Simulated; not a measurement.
Short convergence ladders for CaSi (Cm, 4 atoms in the cell)

```yaml
crystal:
  lattice:
    - [2.28886, -5.37240, 0.00000]
    - [2.28886, 5.37240, 0.00000]
    - [0.00000, 0.00000, 3.92493]
  atoms:
    - { symbol: Ca, position: [0.13851, 0.86149, 0.26274] }
    - { symbol: Ca, position: [0.86149, 0.13851, 0.75000] }
    - { symbol: Si, position: [0.43155, 0.56845, 0.25000] }
    - { symbol: Si, position: [0.56845, 0.43155, 0.75000] }
```

Base method: LDA (PW92), default PAW files made with PBE (plane waves).

Base settings: basis.ecutwfc = 420 eV; kpoints.mp_grid.grid = 5 5 6; hamiltonian.xc = lda; hamiltonian.pseudopotentials = {kind: paw} (the program's default PAW files); scf.occupations.method = fermi_dirac; scf.occupations.width = 0.1 eV.

The count of work is k-points × plane waves × bands × iterations; it is no time. 

**The cutoff for other potential files**

Level: DFT, LDA (PW92), plane waves, harder PAW files (source: dft) made with PBE.

In this ladder: hamiltonian.pseudopotentials = {kind: paw, source: dft}.

The second cell is the first with its lattice scaled by 0.98.

The mesh stays at the base's, so the ladder's end is converged at best in this setting alone.

The first pressure column holds the program's estimate of the finite-basis (Pulay) stress, which hides part of the cutoff error; the other is without it.

Only quantities that move along the ladder and can be compared are tabulated.

```tsv
basis.ecutwfc	free energy less the last step's (meV/atom)	energy of the compressed cell less the first (meV/atom)	pressure (GPa)	pressure without the Pulay estimate (GPa)	largest difference of a force vector from the last step's (eV/Å)	count of work / last
235 eV	1466.47	-21.17	-4.17	-43.46	0.055	0.11
285 eV	388.25	-21.43	-3.83	-17.52	0.027	0.13
365 eV	36.49	-23.81	-4.20	-6.00	0.005	0.20
440 eV	3.76	-24.08	-4.21	-4.41	0.001	0.27
520 eV	1.02	-24.11	-4.21	-4.22	0.000	0.36
625 eV	0.79	-24.12	-4.21	-4.22	0.000	0.46
780 eV	0.43	-24.12	-4.21	-4.22	0.000	0.65
1040 eV	0.00	-24.13	-4.21	-4.22	0.000	1.0
```

Coarsest basis.ecutwfc that holds the energy of the compressed cell less the first within 0.5 meV/atom of the last step, with all finer ones: 365 eV, at 0.20 of the last step's count of work; the step before is off by 2.7 meV/atom.

Coarsest basis.ecutwfc that holds the pressure without the Pulay estimate within 0.1 GPa of the last step, with all finer ones: 520 eV, at 0.36 of the last step's count of work; the step before is off by 0.19 GPa.

Coarsest basis.ecutwfc that holds the pressure within 0.1 GPa of the last step, with all finer ones: 365 eV, at 0.20 of the last step's count of work; the step before is off by 0.38 GPa.

The energy difference between the two cells stays within 1 meV/atom of the last step's from 365 eV on, the total only from 625 eV on: much of the error is common to both cells and cancels.

Two neighbours can agree and both be off: 235 eV and 285 eV differ by 0.26 meV/atom in the energy of the compressed cell less the first, yet both lie at least 2.7 meV/atom from the last step.

At the lowest cutoff the pressure without the Pulay estimate lies 39.2 GPa under the last step's, the usual sign of Pulay stress in an incomplete plane-wave basis.

**The relaxed cell against the cutoff**

On CaSi (Cmcm, 4 atoms in the cell): atoms on their sites.

In this ladder: relax = cell and atoms.

The mesh stays at the base's, so the ladder's end is converged at best in this setting alone.

Only quantities that move along the ladder and can be compared are tabulated.

| basis.ecutwfc | relaxed volume (Å³/atom) | relaxation steps |
|---|---|---|
| 210 eV | 22.761 | 20 |
| 250 eV | 22.300 | 14 |
| 295 eV | 22.245 | 9 |
| 355 eV | 22.253 | 7 |
| 420 eV | 22.252 | 5 |
| 505 eV | 22.247 | 5 |
| 630 eV | 22.248 | 5 |
| 840 eV | 22.248 | 5 |

Coarsest basis.ecutwfc that holds the relaxed volume within 0.022 Å³/atom of the last step, with all finer ones: 295 eV; the step before is off by 0.052 Å³/atom.

At the lowest cutoff the cell relaxes to a volume 2.3 % larger than at the highest. The program relaxes on a stress corrected for the finite basis.

On the base run: the starting cell comes from a database of computed structures (which also holds hypothetical and non-ambient phases and stackings), without a prior relaxation at this level. Its lattice was rescaled by up to half a per cent. One atom was moved a little off its site on purpose.

Keys are those of the program.
